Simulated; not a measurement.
Start of a relaxation of (AlSb)2/(MgTe)10 zinc blende (110) superlattice on AlSb (MgTe held in this type, which need not be the stable form) (the substrate's cell is 0.1 % off cubic on its mesh, so the two in-plane strains differ):

```yaml
crystal:
  lattice:
    - [4.40354, 0.00000, 0.00000]
    - [0.00000, 6.21988, 0.00000]
    - [0.00000, 0.00000, 28.10351]
  atoms:
    - { symbol: Al, position: [0.00000, 0.00000, 0.00000] }
    - { symbol: Sb, position: [0.50000, 0.25000, 0.00000] }
    - { symbol: Al, position: [0.50000, 0.50000, 0.07835] }
    - { symbol: Sb, position: [0.00000, 0.75000, 0.07835] }
    - { symbol: Mg, position: [0.00000, 0.00000, 0.15968] }
    - { symbol: Te, position: [0.50000, 0.25000, 0.15968] }
    - { symbol: Mg, position: [0.50000, 0.50000, 0.24401] }
    - { symbol: Te, position: [0.00000, 0.75000, 0.24401] }
    - { symbol: Mg, position: [0.00000, 0.00000, 0.32835] }
    - { symbol: Te, position: [0.50000, 0.25000, 0.32835] }
    - { symbol: Mg, position: [0.50000, 0.50000, 0.41268] }
    - { symbol: Te, position: [0.00000, 0.75000, 0.41268] }
    - { symbol: Mg, position: [0.00000, 0.00000, 0.49701] }
    - { symbol: Te, position: [0.50000, 0.25000, 0.49701] }
    - { symbol: Mg, position: [0.50000, 0.50000, 0.58134] }
    - { symbol: Te, position: [0.00000, 0.75000, 0.58134] }
    - { symbol: Mg, position: [0.00000, 0.00000, 0.66567] }
    - { symbol: Te, position: [0.50000, 0.25000, 0.66567] }
    - { symbol: Mg, position: [0.50000, 0.50000, 0.75000] }
    - { symbol: Te, position: [0.00000, 0.75000, 0.75000] }
    - { symbol: Mg, position: [0.00000, 0.00000, 0.83433] }
    - { symbol: Te, position: [0.50000, 0.25000, 0.83433] }
    - { symbol: Mg, position: [0.50000, 0.50000, 0.91866] }
    - { symbol: Te, position: [0.00000, 0.75000, 0.91866] }
```

These are PBE (plane waves to 420 eV, PAW) values and carry that method's errors. No spin–orbit coupling. Its k-point mesh 6×4×1, Fermi–Dirac width 0.01 eV.

Held fixed: cell quantities a, b, angles; free forces relaxed under 0.02 eV/Å.

Question: What does it relax into, and how much energy is released?

Answer: The energy falls by 0.390 eV, and the end has space group Pmn2_1, which the start had and the run cannot lower.

```yaml
crystal:
  lattice:
    - [4.40354, 0.00000, 0.00000]
    - [0.00000, 6.21988, 0.00000]
    - [0.00000, 0.00000, 28.43342]
  atoms:
    - { symbol: Al, position: [0.00000, 0.97488, 0.00275] }
    - { symbol: Sb, position: [0.50000, 0.21704, 0.00074] }
    - { symbol: Al, position: [0.50000, 0.47488, 0.07559] }
    - { symbol: Sb, position: [0.00000, 0.71704, 0.07761] }
    - { symbol: Mg, position: [0.00000, 0.98412, 0.15693] }
    - { symbol: Te, position: [0.50000, 0.26009, 0.15852] }
    - { symbol: Mg, position: [0.50000, 0.49976, 0.24298] }
    - { symbol: Te, position: [0.00000, 0.76824, 0.24370] }
    - { symbol: Mg, position: [0.00000, 0.99838, 0.32825] }
    - { symbol: Te, position: [0.50000, 0.26738, 0.32749] }
    - { symbol: Mg, position: [0.50000, 0.49798, 0.41213] }
    - { symbol: Te, position: [0.00000, 0.76690, 0.41261] }
    - { symbol: Mg, position: [0.00000, 0.99812, 0.49709] }
    - { symbol: Te, position: [0.50000, 0.26711, 0.49674] }
    - { symbol: Mg, position: [0.50000, 0.49812, 0.58125] }
    - { symbol: Te, position: [0.00000, 0.76711, 0.58161] }
    - { symbol: Mg, position: [0.00000, 0.99798, 0.66622] }
    - { symbol: Te, position: [0.50000, 0.26690, 0.66574] }
    - { symbol: Mg, position: [0.50000, 0.49838, 0.75010] }
    - { symbol: Te, position: [0.00000, 0.76738, 0.75085] }
    - { symbol: Mg, position: [0.00000, 0.99976, 0.83537] }
    - { symbol: Te, position: [0.50000, 0.26824, 0.83465] }
    - { symbol: Mg, position: [0.50000, 0.48412, 0.92142] }
    - { symbol: Te, position: [0.00000, 0.76009, 0.91983] }
```
